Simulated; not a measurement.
A set of cells, compared by their Bader charge of W.

Cell A: a slab of Si (diamond, Fd-3m) cut along (100), 71 atoms, rectangular cell of 7.74 × 15.47 Å (119.7 Å²), symmetry Pm within 0.02 Å, 15.3 Å thick under 15 Å of vacuum, in-plane vectors held at the crystal's; planes from bottom to top: H8 | Si8H8 | Si8 × 4 | Si4 × 2 | F | WF4 | F, its two faces unlike (dipole correction applied); added, foreign or displaced atoms, above the top plane and below the bottom plane and within the planes: Si2 bound through Si to 2 Si at 2.31 Å; Si2 bound through Si to 2 Si at 2.35 Å; Si2 bound through Si to 2 Si at 2.32 Å; Si2 bound through Si to 2 Si at 2.34 Å; four times H bound to 1 Si at 1.51 Å; 12 times H bound to 1 Si at 1.50 Å and others; spin state with PBE: net moment 0.9 μB a cell, k-point mesh 3×2×1.
```xyz
71
Lattice="7.7357 0.0000 0.0000 0.0000 15.4715 0.0000 0.0000 0.0000 29.9044" Properties=species:S:1:pos:R:3 pbc="T T T"
Si     0.0122     0.0772     8.8849
Si    -0.0105     3.9843     8.8780
Si    -0.0048     7.7699     8.8130
Si     0.0162    11.7610     8.8234
Si     3.8556     0.0772     8.8849
Si     3.8784     3.9843     8.8780
Si     3.8727     7.7699     8.8130
Si     3.8516    11.7610     8.8234
Si     1.9339    -0.3128    10.1742
Si     1.9339     3.6329    10.1433
Si     1.9339     7.4093    10.0851
Si     1.9339    11.4055    10.1318
Si     5.8018    -0.3039    10.1361
Si     5.8018     3.6389    10.1758
Si     5.8018     7.4243    10.1040
Si     5.8018    11.4021    10.0765
Si     1.9339     1.6743    11.4349
Si     1.9339     5.5422    11.5664
Si     1.9339     9.3951    11.3423
Si     1.9339    13.2715    11.6308
Si     5.8018     1.6595    11.4408
Si     5.8018     5.5607    11.5945
Si     5.8018     9.4280    11.3347
Si     5.8018    13.2654    11.5599
Si     0.0088     1.6929    12.7603
Si     0.0086     5.6184    12.9761
Si    -0.0017     9.4559    12.6687
Si    -0.0288    13.2997    12.9943
Si     3.8591     1.6929    12.7603
Si     3.8592     5.6184    12.9761
Si     3.8696     9.4559    12.6687
Si     3.8967    13.2997    12.9943
Si    -0.1594    -0.1472    14.2571
Si     0.0550     3.5841    14.2161
Si     0.1216     7.6513    14.2211
Si    -0.1271    11.2570    14.2257
Si     4.0272    -0.1472    14.2571
Si     3.8129     3.5841    14.2161
Si     3.7463     7.6513    14.2211
Si     3.9950    11.2570    14.2257
Si     1.9339     0.6268    14.8547
Si     1.9339     2.8754    15.4195
Si     1.9339     8.1680    15.6916
Si     1.9339    10.3761    14.9244
Si     5.8018     0.4118    15.7698
Si     5.8018     2.6085    14.9187
Si     5.8018     8.5258    14.9326
Si     5.8018    10.7287    15.6990
H      0.0240     1.5800     8.7875
H      0.0350    15.0758     7.4645
H     -0.0161     5.4686     8.6567
H     -0.0320     3.3922     7.5040
H      0.0008     9.2675     8.6607
H     -0.0210     7.2410     7.4124
H      0.0199    13.2388     8.5690
H      0.0504    11.1376     7.4635
H      3.8439     1.5800     8.7875
H      3.8329    15.0758     7.4645
H      3.8840     5.4686     8.6567
H      3.8999     3.3922     7.5040
H      3.8670     9.2675     8.6607
H      3.8889     7.2410     7.4124
H      3.8480    13.2388     8.5690
H      3.8175    11.1376     7.4635
F      1.9339     1.9167    19.0397
W      1.9339     1.9306    20.9049
F      1.9339     1.9367    22.7619
F      1.9339     3.7903    20.8867
F      1.9339     0.0711    20.9061
F      3.7915     1.9336    20.8963
F      0.0763     1.9336    20.8963
```

Cell B: a slab of Si (diamond, Fd-3m) cut along (100), 71 atoms, rectangular cell of 7.74 × 15.47 Å (119.7 Å²), symmetry P1 within 0.02 Å, 11.9 Å thick under 16 Å of vacuum, in-plane vectors held at the crystal's; planes from bottom to top: H8 | Si8H8 | Si8 × 4 | Si3 | Si5 | F2 | WF3 | F, its two faces unlike (dipole correction applied); added, foreign or displaced atoms, above the top plane and below the bottom plane and within the planes: Si2WF6 bound through Si to 2 Si at 2.36–2.38 Å; Si2 bound through Si to 2 Si at 2.33 Å; Si2 bound through Si to 2 Si at 2.34 Å; Si2 bound through Si to 2 Si at 2.31 Å; four times H bound to 1 Si at 1.51 Å; 12 times H bound to 1 Si at 1.50 Å; spin state with PBE: net moment 1.1 μB a cell, k-point mesh 3×2×1.
```xyz
71
Lattice="7.7357 0.0000 0.0000 0.0000 15.4715 0.0000 0.0000 0.0000 28.1204" Properties=species:S:1:pos:R:3 pbc="T T T"
Si    -0.0020     0.0609     8.9550
Si    -0.0207     4.0270     8.9606
Si    -0.0050     7.8169     8.9919
Si     0.0094    11.7401     8.9858
Si     3.8740     0.0620     8.9559
Si     3.8988     4.0272     8.9619
Si     3.8806     7.8155     8.9939
Si     3.8586    11.7393     8.9844
Si     1.9358    -0.3085    10.2234
Si     1.9387     3.6707    10.1984
Si     1.9369     7.4400    10.2515
Si     1.9343    11.3875    10.2809
Si     5.8043    -0.2915    10.2453
Si     5.8075     3.6705    10.2868
Si     5.8067     7.4417    10.2819
Si     5.8014    11.3956    10.2556
Si     1.9390     1.6950    11.4514
Si     1.9384     5.5378    11.6759
Si     1.9358     9.4080    11.5476
Si     1.9340    13.2964    11.7133
Si     5.8058     1.6795    11.5349
Si     5.8063     5.5626    11.7463
Si     5.8028     9.4312    11.5399
Si     5.8016    13.2935    11.6939
Si     0.0361     1.7078    12.8191
Si     0.0341     5.5929    13.1107
Si    -0.0079     9.4416    12.8700
Si    -0.0083    13.3641    13.0985
Si     3.8427     1.7116    12.8187
Si     3.8442     5.5946    13.1078
Si     3.8786     9.4398    12.8718
Si     3.8750    13.3656    13.0984
Si    -0.0545    -0.0805    14.3539
Si     0.0821     3.5463    14.3325
Si     0.1657     7.6109    14.3797
Si    -0.0566    11.3292    14.3323
Si     3.9192    -0.0776    14.3521
Si     3.7944     3.5524    14.3296
Si     3.7060     7.6085    14.3816
Si     3.9244    11.3294    14.3314
Si     1.9305     0.4541    15.5255
Si     1.9508     2.8863    15.6424
Si     1.9362     8.1635    15.8921
Si     1.9338    10.3515    15.0360
Si     5.7998     0.4014    15.7292
Si     5.8046     2.5979    15.0429
Si     5.8031     8.3716    14.9907
Si     5.8016    10.6191    15.5324
H      0.0041     1.5599     8.8170
H     -0.0220    15.0188     7.5487
H     -0.0386     5.5065     8.7136
H     -0.0688     3.4113     7.5977
H     -0.0109     9.3185     8.8839
H     -0.0232     7.3332     7.5750
H      0.0198    13.2223     8.7524
H      0.0230    11.1381     7.6158
H      3.8666     1.5611     8.8192
H      3.8950    15.0211     7.5490
H      3.9178     5.5066     8.7146
H      3.9473     3.4116     7.5990
H      3.8878     9.3172     8.8877
H      3.8974     7.3336     7.5765
H      3.8489    13.2210     8.7477
H      3.8438    11.1342     7.6157
F      1.9359    -0.1769    17.0281
W      1.8673     3.9345    18.0639
F      3.2519     2.8106    18.6042
F      0.3220     4.9186    17.6763
F      2.9747     5.1377    17.0935
F      0.7115     2.5587    18.5118
F      2.3141     5.1340    19.4481
```

All numbers come from an electronic-structure code, plane waves with PAW, the program's default PAW set, cutoff 420 eV. The structures are at rest with PBE, within the held lattices. Neutral cells; Fermi-Dirac smearing of at most 0.05 eV in the solids, energies taken to zero width. Larger cells are relaxed from a start prepared with the learned potential CHGNet, on a coarser mesh till forces fall under 0.03 eV/Å, which some starts already meet. Cells are local rest points, mostly with their start's symmetry. The runs are scalar-relativistic, without spin-orbit coupling. The d electrons get no Hubbard U. Spin states are those reached from the starting moments, not proven ground states. Values are for these cell sizes. A dispersion term ran beside these levels; it doesn't touch the electrons. Electrons of density maxima off the nuclei are shared among the atoms. Mean over the atoms, with the range where they differ; positive means electrons lost.

**Question.** Give the Bader charge of W (e) at the level PBE, cell by cell.

**Answer.** 
```
system   PBE
------  ----
A       3.33
B       2.78
```

With PBE the value of A exceeds that of B by 0.55 e.
